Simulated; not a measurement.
A structure of 4H silicon carbide (0 0 1) on wurtzite GaN (0 0 1) (film strained to the substrate, started from cuts of the bulks and a machine-learned relaxation; slabs Ga6N6 and Si8C8, which can lie off the formulas) off equilibrium:

```xyz
28
Lattice="3.2182 -0.0001 0.0867 1.6091 2.7872 0.0697 2.2473 -0.3408 35.9727" Properties=species:S:1:pos:R:3 pbc="T T T"
Ga     3.6920     1.8104     0.5863
Ga     2.0122     0.8573     3.1442
N      3.6369     1.7917     2.6123
N      1.9563     0.8394     5.1723
Ga     3.5495     1.7627     5.8114
Ga     1.8686     0.8096     8.3762
N      3.4934     1.7441     7.8382
N      1.8131     0.7901    10.4041
Ga     3.4063     1.7134    11.0436
Ga     1.7262     0.7586    13.6137
N      3.3509     1.6929    13.0801
N      1.6720     0.7356    15.6851
Si     3.2652     1.6582    16.3096
Si     3.1312     1.6108    21.2931
Si     4.8080     2.5646    18.8336
Si     4.6728     0.6577    23.8436
C      3.2155     1.6414    18.1633
C      3.0807     1.5928    23.1765
C      4.7570     2.5458    20.7222
C      4.6220     0.6399    25.7358
Si     2.9960     1.5630    26.3242
Si     2.8601     1.5159    31.3570
Si     4.5372     2.4683    28.8925
Si     4.4010     0.5637    33.9190
C      2.9452     1.5452    28.2080
C      2.8092     1.4987    33.2409
C      4.4860     2.4507    30.7849
C      4.3500     0.5475    35.7822
```

The numbers are results of PBE (plane waves to 420 eV, PAW), not measurements. No spin–orbit coupling; the runs are not spin-polarised. Its k-point mesh 8×8×1, Fermi–Dirac width 0.05 eV.

What forces act on the atoms (eV/Å, in the order given), and what is the pressure?


```tsv
atom	Fx	Fy	Fz
Ga1	-0.001	-0.001	0.014
Ga2	-0.002	0.001	0.039
N3	0.001	0.000	-0.043
N4	0.002	-0.002	-0.008
Ga5	-0.002	0.001	0.000
Ga6	0.000	0.000	-0.054
N7	0.001	-0.002	0.041
N8	0.000	-0.001	0.049
Ga9	0.001	-0.001	-0.049
Ga10	0.003	-0.004	-0.043
N11	0.000	0.001	0.041
N12	-0.005	-0.002	0.037
Si13	0.003	0.007	-0.013
Si14	0.000	0.001	-0.002
Si15	-0.001	-0.005	0.004
Si16	0.000	0.001	0.002
C17	0.001	0.002	-0.006
C18	0.000	0.000	0.003
C19	0.000	0.000	-0.005
C20	0.000	0.000	-0.010
Si21	0.000	0.000	0.013
Si22	-0.001	0.001	0.004
Si23	0.000	0.001	-0.001
Si24	-0.001	0.002	0.001
C25	-0.001	0.000	-0.002
C26	0.000	0.000	-0.004
C27	0.000	0.000	-0.004
C28	0.002	-0.002	-0.003
```

Pressure: -6.44 GPa.
